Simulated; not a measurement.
A structure of (SrTiO3)4/(SrHfO3)4 cubic perovskite (001) superlattice on SrHfO3 -1.0% (SrHfO3 held in this type, which need not be the stable form; untilted and non-polar, as the cell's symmetry holds it, where a distortion can lie lower) off equilibrium:

```xyz
40
Lattice="4.1089 0.0000 0.0000 0.0000 4.1089 0.0000 0.0000 0.0000 32.0720" Properties=species:S:1:pos:R:3 pbc="T T T"
Sr     0.0000     0.0000     0.0000
O      2.0544     2.0544     0.0000
Ti     2.0544     2.0544     1.9193
O      2.0544     0.0000     1.9193
O      0.0000     2.0544     1.9193
Sr     0.0000     0.0000     3.8386
O      2.0544     2.0544     3.8386
Ti     2.0544     2.0544     5.7579
O      2.0544     0.0000     5.7579
O      0.0000     2.0544     5.7579
Sr     0.0000     0.0000     7.6772
O      2.0544     2.0544     7.6772
Ti     2.0544     2.0544     9.5965
O      2.0544     0.0000     9.5965
O      0.0000     2.0544     9.5965
Sr     0.0000     0.0000    11.5157
O      2.0544     2.0544    11.5157
Ti     2.0544     2.0544    13.4350
O      2.0544     0.0000    13.4350
O      0.0000     2.0544    13.4350
Sr     0.0000     0.0000    15.3543
O      2.0544     2.0544    15.3543
Hf     2.0544     2.0544    17.4440
O      2.0544     0.0000    17.4440
O      0.0000     2.0544    17.4440
Sr     0.0000     0.0000    19.5337
O      2.0544     2.0544    19.5337
Hf     2.0544     2.0544    21.6235
O      2.0544     0.0000    21.6235
O      0.0000     2.0544    21.6235
Sr     0.0000     0.0000    23.7132
O      2.0544     2.0544    23.7132
Hf     2.0544     2.0544    25.8029
O      2.0544     0.0000    25.8029
O      0.0000     2.0544    25.8029
Sr     0.0000     0.0000    27.8926
O      2.0544     2.0544    27.8926
Hf     2.0544     2.0544    29.9823
O      2.0544     0.0000    29.9823
O      0.0000     2.0544    29.9823
```

The numbers are results of PBE (plane waves to 420 eV, PAW), not measurements. Spin–orbit coupling is left out; the runs are not spin-polarised. Its k-point mesh 6×6×1, Fermi–Dirac width 0.01 eV.

Q: What forces act on the atoms (eV/Å, in the order given), and what is the pressure?

A: 
```tsv
atom	Fx	Fy	Fz
Sr1	0.000	0.000	0.224
O2	0.000	0.000	-0.030
Ti3	0.000	0.000	-0.198
O4	0.000	0.000	-0.020
O5	0.000	0.000	-0.020
Sr6	0.000	0.000	0.023
O7	0.000	0.000	0.029
Ti8	0.000	0.000	-0.002
O9	0.000	0.000	-0.002
O10	0.000	0.000	-0.002
Sr11	0.000	0.000	0.000
O12	0.000	0.000	0.000
Ti13	0.000	0.000	0.002
O14	0.000	0.000	0.002
O15	0.000	0.000	0.002
Sr16	0.000	0.000	-0.023
O17	0.000	0.000	-0.029
Ti18	0.000	0.000	0.198
O19	0.000	0.000	0.020
O20	0.000	0.000	0.020
Sr21	0.000	0.000	-0.224
O22	0.000	0.000	0.030
Hf23	0.000	0.000	0.162
O24	0.000	0.000	0.016
O25	0.000	0.000	0.016
Sr26	0.000	0.000	-0.021
O27	0.000	0.000	-0.034
Hf28	0.000	0.000	0.002
O29	0.000	0.000	0.001
O30	0.000	0.000	0.001
Sr31	0.000	0.000	0.000
O32	0.000	0.000	0.000
Hf33	0.000	0.000	-0.002
O34	0.000	0.000	-0.001
O35	0.000	0.000	-0.001
Sr36	0.000	0.000	0.021
O37	0.000	0.000	0.034
Hf38	0.000	0.000	-0.162
O39	0.000	0.000	-0.016
O40	0.000	0.000	-0.016
```

Pressure: -2.67 GPa.
